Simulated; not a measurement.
A periodic model of liquid or glassy (it is in mid-quench) Si₁₆C₂₄N₁₆: The frame is taken from the quench, at a set temperature of 2247 K (mean kinetic temperature of the ramp that ends there 2461 K), run with the CHGNet potential and a short-range wall. N atoms were pushed apart under 1.9 Å during the dynamics, to hinder bonds among them. The volume is set by the preparation, not predicted. It is a model cell: composition and starting density were chosen by hand, and all elements were melted together. Levels lie close to the Fermi energy in this frame, and no moments were tried. The stretch lasted under a few ps.

```xyz
56
Lattice="9.1277 0.0000 0.0000 0.0000 9.1277 0.0000 0.0000 0.0000 9.1277" Properties=species:S:1:pos:R:3 pbc="T T T"
Si     7.2519     7.2487     8.8819
Si     1.2577     3.7348     0.0634
Si     6.3226     3.3173     2.5642
Si     7.1635     6.2200     6.4715
Si     4.1343     6.1725     6.0144
Si     2.6735     7.3175     4.5878
Si     5.1138     5.3853     4.2520
Si     1.3539     0.5383     7.6049
Si     2.8796     0.5315     4.6668
Si     3.7096     6.3397     1.6418
Si     5.0360     7.3359     8.1236
Si     8.3686     1.6749     5.1819
Si     4.1010     4.3648     8.7185
Si     4.1925     1.6155     0.2156
Si     5.5164     2.8735     4.8953
Si     2.9801     4.1122     2.5232
C      5.9249     0.2537     8.2029
C      2.5618     2.7018     6.8147
C      2.8821     2.1294     4.6286
C      0.1449     7.4259     8.5335
C      8.8899     7.0306     4.6300
C      6.4236     1.1786     7.0563
C      4.4818     6.0489     9.1142
C      2.7511     2.0234     8.0095
C      7.8787     5.6873     0.4555
C      4.7565     2.1105     2.9249
C      0.9207     6.5222     3.8040
C      4.4522     8.7522     2.1196
C      0.8258     5.7273     1.3209
C      2.0787     2.1790     5.7513
C      7.5931     3.3611     6.3447
C      0.0546     6.0462     0.2022
C      1.3967     5.3308     2.5088
C      2.6991     4.2125     7.1399
C      4.1650     0.9371     2.0003
C      7.7652     1.8708     2.9766
C      7.6885     4.2098     0.3233
C      3.9255     2.9096     3.8949
C      8.7107     3.1395     0.2103
C      6.4829     3.4133     0.6055
N      8.5746     1.0868     3.5277
N      1.0395     8.2125     8.2308
N      7.6891     4.4058     6.7377
N      0.4128     2.2111     0.6097
N      4.4912     5.2629     2.7691
N      4.5386     0.0693     8.1459
N      7.2002     0.6704     6.1350
N      2.7835     5.1723     6.3335
N      3.8825     7.7255     2.6954
N      5.5445     7.0710     6.5859
N      7.7137     7.0111     4.9657
N      2.8892     3.6371     0.8522
N      0.8544     1.6858     6.2570
N      6.8049     8.8399     9.0242
N      5.4218     3.1094     9.0290
N      5.2148     4.5950     5.5440
```

The numbers are results of PBE, scalar-relativistic without spin-orbit coupling (plane waves to 420 eV, PAW), not measurements. Sampling: the zone centre alone; Fermi-Dirac width 0.1 eV; no spin polarisation. One k-point is coarse where levels lie close to the Fermi energy, as here: forces can move by some tenths of an eV/Å on a denser mesh.

Q: What static pressure (without the ions' kinetic part) does the frame have on this sampling and cutoff?

A: 2.16 GPa

Q: Give the forces on the atoms.

A: 
```
atom     Fx     Fy     Fz
----  -----  -----  -----
Si1    2.90  -1.10  -1.93
Si2    3.52   0.49  -1.21
Si3    0.03  -2.52  -0.34
Si4   -0.76   0.93   0.66
Si5   -1.01   0.42  -0.39
Si6   -2.01   0.53  -1.05
Si7    2.19   4.42  -5.98
Si8    2.47   3.15  -0.36
Si9    0.76  -8.16  -0.36
Si10   1.94   0.35   0.17
Si11  -1.24   2.34   1.74
Si12  -0.76  -0.01   4.29
Si13  -1.57  -1.97  -0.08
Si14  -1.20   0.44  -1.55
Si15   0.36   0.69   1.00
Si16   1.20   0.34   1.92
C17    0.98   2.48  -1.32
C18    4.28   6.47   8.76
C19   -0.26   5.02  -2.33
C20   -4.26  -4.01   2.35
C21    5.66  -3.69  -4.61
C22    2.53  -1.78  -1.84
C23   -1.44   0.35   1.73
C24   -0.71  -4.29   0.75
C25   -1.57  -4.87  -0.82
C26    0.28  -0.42  -1.21
C27   -0.20   2.13   2.97
C28   -3.09  -1.04   0.86
C29    1.04  -2.37   0.26
C30   -3.48  -0.81  -3.43
C31    0.24  -8.77  -3.44
C32    4.91   3.21   1.21
C33   -1.54   2.77  -0.20
C34    2.04  -2.13   2.34
C35    2.14   2.96   0.44
C36    0.73  -0.84   0.20
C37   -1.19  -0.36   1.00
C38   -3.20  -1.13  -1.57
C39   -2.53   3.05   0.50
C40    2.14   0.69   2.41
N41   -1.54   1.84  -1.15
N42    1.79   0.79  -0.32
N43    0.19   9.79   2.06
N44   -0.62  -0.40  -0.03
N45   -2.92  -2.07  -4.03
N46    1.56  -1.36   0.98
N47   -0.35   0.81   1.77
N48   -0.30   1.67  -1.26
N49    1.00   1.01  -1.20
N50   -0.30  -1.18  -1.71
N51   -1.14  -0.48   1.36
N52    0.82   0.64   0.34
N53   -4.12  -1.79  -3.24
N54   -1.31   1.75  -0.26
N55   -3.73  -0.78  -1.05
N56    0.64  -3.21   6.19
```
(forces in eV/Å)
